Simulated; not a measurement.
A 64-atom cell of Ga on the Zn site (broken-bond start) in zinc-blende ZnS, charge +1, off equilibrium (a step of a relaxation). These are PBE, PAW (plane waves to 420 eV) values and carry that method's errors. 2×2×2 shifted k-points, no spin polarisation. The relaxation began from the geometry relaxed at the charge before, with small random moves. Other starts of this defect can end lower.

```
64
Lattice="10.887 0.000 0.000 0.000 0.000 -10.887 0.000 10.887 0.000" Properties=species:S:1:pos:R:3 pbc="T T T"
Ga    -0.029     0.035    -0.007
Zn    -0.009     2.727    -2.717
Zn     2.733     2.782     0.028
Zn     2.714     0.025    -2.755
S      1.362     4.090    -1.349
S      1.356     1.364    -4.072
S      4.083     1.365    -1.350
S      4.079     4.091    -4.067
Zn    -0.001     5.451     0.009
Zn     0.026     8.139    -2.738
Zn     2.772     8.162     0.005
Zn     2.723     5.455    -2.716
S      1.405     9.512    -1.410
S      1.359     6.804    -4.085
S      4.092     6.804    -1.357
S      4.088     9.524    -4.078
Zn    -0.004     0.012    -5.432
Zn     0.008     2.725    -8.131
Zn     2.714     2.736    -5.432
Zn     2.727    -0.002    -8.098
S      1.363     4.103    -6.778
S      1.409     1.406    -9.440
S      4.087     1.381    -6.780
S      4.085     4.101    -9.504
Zn    -0.005     5.454    -5.427
Zn    -0.025     8.166    -8.146
Zn     2.721     8.167    -5.428
Zn     2.721     5.452    -8.155
S      1.361     9.528    -6.791
S      1.356     6.813    -9.511
S      4.082     6.812    -6.790
S      4.077     9.533    -9.510
Zn     5.445     0.008     0.011
Zn     5.438     2.728    -2.713
Zn     8.120     2.728     0.028
Zn     8.158     0.015    -2.764
S      6.778     4.105    -1.354
S      6.787     1.375    -4.077
S      9.449     1.469    -1.436
S      9.516     4.107    -4.082
Zn     5.434     5.459     0.019
Zn     5.436     8.167    -2.710
Zn     8.136     8.177     0.024
Zn     8.158     5.454    -2.718
S      6.798     9.536    -1.353
S      6.793     6.810    -4.072
S      9.523     6.813    -1.354
S      9.521     9.528    -4.075
Zn     5.439     0.010    -5.427
Zn     5.441     2.734    -8.156
Zn     8.157     2.732    -5.428
Zn     8.102     0.026    -8.137
S      6.794     4.094    -6.793
S      6.797     1.373    -9.518
S      9.515     1.372    -6.791
S      9.520     4.085    -9.514
Zn     5.439     5.449    -5.438
Zn     5.444     8.170    -8.149
Zn     8.159     8.169    -5.429
Zn     8.155     5.447    -8.148
S      6.778     9.531    -6.779
S      6.788     6.800    -9.503
S      9.514     6.806    -6.779
S      9.437     9.489    -9.425
```

Problem. Which atoms (counted from 1) feel the largest forces, and how much energy is released by the end of this relaxation?

Solution. 
```tsv
atom	Fx	Fy	Fz	size (eV/Å)
S39	0.56	-0.99	0.90	1.45
S64	0.74	0.75	-0.92	1.40
S22	-0.59	-0.57	-0.87	1.20
S13	-0.66	0.47	0.75	1.11
Zn2	0.37	0.44	-0.35	0.68
```
Relaxation lowers the energy by 0.53 eV.
